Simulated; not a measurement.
# (CdS)6/(ScAs)6 rock salt (001) superlattice on BaO (CdS and ScAs held in this type, which need not be the stable form)

A (001) superlattice of 6 layers of CdS and 6 of ScAs (both in the rock salt type), in-plane lattice that of BaO; the cell holds Cd6S6Sc6As6 (CdS and ScAs held in this type, which need not be the stable form).

These are PBE (plane waves to 420 eV, PAW) values and carry that method's errors. Scalar-relativistic, without spin–orbit coupling. Its k-point mesh 9×9×1, Fermi–Dirac width 0.05 eV.

period: 32.74 Å
in-plane lattice vector: 3.941 Å
strain of bulk CdS held on this lattice, in plane and along the normal: +1.43 %, then -1.15 %
strain of bulk ScAs held on this lattice, in plane and along the normal: +1.64 %, then -0.57 %

```
CELL_PARAMETERS angstrom
      3.94120     0.00000     0.00000
      0.00000     3.94120     0.00000
      0.00000     0.00000    32.73546
ATOMIC_POSITIONS crystal
  Cd 0.00000 0.00000 0.00146
  S  0.50000 0.50000 0.00060
  Cd 0.50000 0.50000 0.08470
  S  0.00000 0.00000 0.08380
  Cd 0.00000 0.00000 0.16749
  S  0.50000 0.50000 0.16732
  Cd 0.50000 0.50000 0.25049
  S  0.00000 0.00000 0.25065
  Cd 0.00000 0.00000 0.33327
  S  0.50000 0.50000 0.33417
  Cd 0.50000 0.50000 0.41651
  S  0.00000 0.00000 0.41738
  Sc 0.00000 0.00000 0.49906
  As 0.50000 0.50000 0.50101
  Sc 0.50000 0.50000 0.58431
  As 0.00000 0.00000 0.58349
  Sc 0.00000 0.00000 0.66705
  As 0.50000 0.50000 0.66748
  Sc 0.50000 0.50000 0.75092
  As 0.00000 0.00000 0.75049
  Sc 0.00000 0.00000 0.83366
  As 0.50000 0.50000 0.83448
  Sc 0.50000 0.50000 0.91892
  As 0.00000 0.00000 0.91696
```
